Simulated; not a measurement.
## PtSe2: axis ratio against pressure

PtSe2 (1T layered, P-3m1, 18.685 Å³/atom and stress up to 0.01 GPa in the relaxed cell, c along z) under hydrostatic pressure, with the cell free. PBEsol-D3(BJ) in a plane-wave DFT program (PAW, default set), 420 eV, 14×14×10 Γ-centred mesh, Fermi-Dirac smearing 0.05 eV; ions are relaxed, or left where forces stay under 0.02 eV/Å, within the symmetry of each cell. Against the start cell, which lies near the measured one, the relaxed cell differs by -8.4 % in volume and -8.9 % in c; the values below rest on it.

Here P stands for pressure and y for c/a.

| pressure (GPa) | c/a |
|---|---|
| -2.0 | 1.259 |
| -1.0 | 1.247 |
| 0.0 | 1.238 |
| 0.3 | 1.236 |
| 0.7 | 1.233 |
| 1.5 | 1.227 |
| 3.0 | 1.217 |
| 7.5 | ? |

The 7 complete rows are fitted with a straight line, y against P. Means: P 0.35714, y 1.2367. About the means, the sum of products is -0.13139 and the sum of squares of P is 15.937; the slope is their ratio. Least squares gives y = 1.2397 - 0.00824·P. Residuals (row less fit): 0.0028, -0.0009, -0.0017, -0.0012, -0.0009, -0.0003, 0.0020; standard error 0.0019 (degrees of freedom: 5).

Problem. What does the fit predict for y at P = 7.5, and how far is the calculated value from it?

Solution. y = 1.2397 - 0.00824 × 7.5 = 1.1779. The calculation gives 1.195, 0.0171 above the prediction (26.7 % of the range of y over all 8 rows, with the calculated value at 7.5 GPa included). The row lies outside the fitted rows, so this is an extrapolation. From the scatter of the fitted rows alone, a prediction at this place has a standard error of 0.0040, so the miss is 4.3 times that.

A polynomial of degree 2 through the 8 other runs of the series gives 1.200 there. This level leaves no gap over 0.05 eV at pressure -2.0, -1.0, 0.0, 0.3, 0.7, 1.5, 3.0, 7.5 GPa. Spin-orbit coupling is left out, which can shift these values for the heavy elements here. Other structures, which can take over under pressure, weren't tried. Rows are the converged runs of the series near zero and its far end, less any whose ions stayed unrelaxed beside relaxed ones; series whose fitted rows scatter by over a few per cent of the range, as at a crossing or softening among them, aren't shown in this form. Most that stay on the fit to the last digits aren't either.
